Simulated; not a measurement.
## H interstitial in 6H silicon carbide

All values below come from PBE, PAW (plane waves to 420 eV). A supercell of 144 sites (3×2×1 repeats of a cell of 24 atoms) was used; the energies come from a 2×2×1 shifted sampling of its zone. Site at the start: void with 3C3Si nearest, no. 1. A cell of this size leaves errors of a few tenths of an eV. The semilocal functional narrows the gap, so deep levels can fall outside it. Spin–orbit coupling is left out. Each state is the lowest found from its start.

Formation energies E_f are those of the neutral cell. Chemical conditions: C-rich (Δμ(H) = -0.32 eV, bounded by CH4 molecule; only phases computed here count, gases as isolated molecules at 0 K); Si-rich (Δμ(H) = -0.22 eV, bounded by CH4 molecule; only phases computed here count, gases as isolated molecules at 0 K). Reference phases: H: H2 molecule in a box.

The name describes the start; the neighbours show where the atoms ended.

| charge | moment (μB) | largest move off a lattice site (Å) | neighbours of the last H atom of the defect at the end (Å) | E_f, C-rich (eV) | E_f, Si-rich (eV) |
|---|---|---|---|---|---|
| +1 | not spin-polarised | 0.16 | C 1.12, Si 1.83, Si 1.99, C 2.10, Si 2.15, C 2.26, Si 2.57 | – | – |
| 0 | 1.0 | 0.03 | Si 1.93, Si 1.93, Si 1.93, C 2.12, C 2.13, C 2.13 | 3.09 | 2.99 |
| −1 | not spin-polarised | 0.11 | Si 1.78, Si 1.78, Si 1.78 | – | – |

No other site or start that was run ended lower by more than 0.1 eV.
